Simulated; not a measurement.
Take KI in the rock salt structure (space group Fm-3m, No. 225; a = 7.182 Å) as the base. Axes: x, y, z lie along the cube axes.

Method: PBE, spin-orbit coupling left out.

For the base:

```
Quantity   Result
--------  -------
Band gap  3.86 eV
```

The change: uniaxial strain ε_zz = +2.00 %, all other strain components held at zero; the atoms relax in the strained cell.

Question: Predict the new band gap and stress.

Answer: The band gap shrinks by 0.043 eV, from 3.86 eV to 3.81 eV; the stress (xx, yy, zz, yz, xz, xy; compression positive) is (-0.07, -0.07, -0.42, 0.00, 0.00, 0.00) GPa.

Spin-orbit coupling, missing from the scalar runs, can matter with I. No phonon test of stability was made.
